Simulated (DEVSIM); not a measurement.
Structure: Au/ZrO2/n-GaAs capacitor, at 250 K.

| layer (left to right) | material | thickness (nm) | Nd (cm⁻³) |
|---|---|---|---|
| 1 | ZrO2 | 16.0 | - |
| 2 | GaAs | 2400 | 7.5e16 |

Metal gate on the left, work function 5.1 eV. Fixed charge at the semiconductor interface 1.74e12 cm⁻² (in units of +e); interface traps 2.7e11 cm⁻² eV⁻¹, uniform in energy, neutral level at 0.3 of the gap above the valence band.

This is a model device: material constants are rounded textbook-type values typed into the input, and sizes, dopings and lifetimes were drawn at random. Values at 300 K; Nc and Nv go as T^1.5, mobilities as T to minus their exponent, the gap by Varshni's rule with the affinity fixed.

```tsv
parameter	ZrO2	GaAs
gap (eV)	5.7	1.424
affinity (eV)	2.6	4.07
permittivity	25	12.9
Nc (cm⁻³)	-	4.7e17
Nv (cm⁻³)	-	9e18
Varshni α (eV/K)	-	0.000541
Varshni β (K)	-	204
```

Simulated with DEVSIM: 1D Poisson equation in equilibrium, Boltzmann statistics, complete ionisation; no quantum confinement or tunnelling. Metal contacts follow the ideal Schottky-Mott rule: no Fermi-level pinning, no interface dipoles.

**Question.** Tabulate band edges, carrier densities and field at 0.1 V on the gate.

**Answer.** Energies count from the Fermi level of the right contact; mesh points crowd at the junctions.

| x (μm) | Ec (eV) | Ev (eV) | n (cm⁻³) | p (cm⁻³) | field (V/cm) |
|---|---|---|---|---|---|
| 0.000 | 2.400 | -3.300 | < 1e2 | < 1e2 | -180000 |
| 0.001365 | 2.376 | -3.324 | < 1e2 | < 1e2 | -180000 |
| 0.003941 | 2.330 | -3.369 | < 1e2 | < 1e2 | -180000 |
| 0.009022 | 2.241 | -3.459 | < 1e2 | < 1e2 | -180000 |
| 0.01396 | 2.154 | -3.546 | < 1e2 | < 1e2 | -180000 |
| 0.01566 | 2.124 | -3.576 | < 1e2 | < 1e2 | -180000 |
| 0.01683 | 0.638 | -0.808 | 49000 | 350 | -110000 |
| 0.02054 | 0.598 | -0.848 | 320000 | < 1e2 | -110000 |
| 0.02770 | 0.524 | -0.922 | 9700000 | < 1e2 | -99000 |
| 0.04383 | 0.378 | -1.069 | 8.8e9 | < 1e2 | -82000 |
| 0.07801 | 0.157 | -1.289 | 2.4e14 | < 1e2 | -46000 |
| 0.2016 | 0.034 | -1.412 | 7.5e16 | < 1e2 | -40 |
| 0.4218 | 0.034 | -1.413 | 7.5e16 | < 1e2 | ≈ 0 |
| 0.9322 | 0.034 | -1.413 | 7.5e16 | < 1e2 | ≈ 0 |
| 1.884 | 0.034 | -1.413 | 7.5e16 | < 1e2 | ≈ 0 |
| 2.173 | 0.034 | -1.413 | 7.5e16 | < 1e2 | ≈ 0 |
| 2.309 | 0.034 | -1.413 | 7.5e16 | < 1e2 | ≈ 0 |
| 2.369 | 0.034 | -1.413 | 7.5e16 | < 1e2 | ≈ 0 |
| 2.400 | 0.034 | -1.413 | 7.5e16 | < 1e2 | ≈ 0 |
| 2.410 | 0.034 | -1.413 | 7.5e16 | < 1e2 | ≈ 0 |
| 2.414 | 0.034 | -1.413 | 7.5e16 | < 1e2 | ≈ 0 |
| 2.416 | 0.034 | -1.413 | 7.5e16 | < 1e2 | ≈ 0 |
